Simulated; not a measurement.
**Point defects in GaN**

Base system: a 24-atom supercell of GaN in the wurtzite structure (space group P6_3mc, No. 186; a = 3.1826 Å, c = 5.1853 Å) at its relaxed geometry.

One neutral defect a cell, atoms relaxed at fixed cell.

Level of theory: DFT with PBEsol, PAW potentials and a 420 eV plane-wave cutoff, no spin-orbit coupling.

| case | total moment of the cell | largest displacement of a host atom from its site in the perfect cell | gap of the supercell | pressure |
|---|---|---|---|---|
| perfect supercell | – | – | 1.88 eV | 0.0 GPa |
| Cu on a Ga site | 1.8 μB | 0.03 Å | zero | -0.1 GPa |
| H interstitial (started 1.77 Å from the nearest host atom), symmetric start | 1.0 μB | 0.03 Å | 0.23 eV | 1.7 GPa |
| Ga vacancy, symmetric start | 3.0 μB | 0.21 Å | zero | 1.7 GPa |

Other magnetic orders, which the real material may have, were not ruled out. In so small a cell the defect repeats every few ångströms: this is an ordered compound, not a dilute defect. A case with no gap was solved on a k-mesh chosen for an insulator, which is coarse for it. Defects with a symmetric start began with the host atoms unshaken on their perfect sites, and a lower distorted geometry was not ruled out; the Cu case started slightly shaken. The gap with the H interstitial joins edges of opposite spin (a spin-flip gap); the perfect supercell was run without spin polarisation.
